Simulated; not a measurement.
Start from Li2Se in the anti-fluorite structure (space group Fm-3m, No. 225; a = 5.945 Å). Axes: x, y, z lie along the cube axes.

Computed with PBEsol, spin-orbit coupling left out.

Modification: uniaxial strain ε_zz = −3.00 %, all other strain components held at zero, atoms relaxed at fixed cell.

**Question.** Predict the stress tensor and what it implies for the stiffness.

**Answer.** Stress of the strained cell less that of the base (GPa, compression positive):
```
   0.62    0.00    0.00
   0.00    0.62    0.00
   0.00    0.00    2.14
```

Then −Δσ_ii/ε with ε = -0.0300 gives secant stiffness values (nonlinear terms included at this strain): C33 ≈ 71 GPa, C13 ≈ 21 GPa and C23 ≈ 21 GPa.

Stability against distortions was not tested.
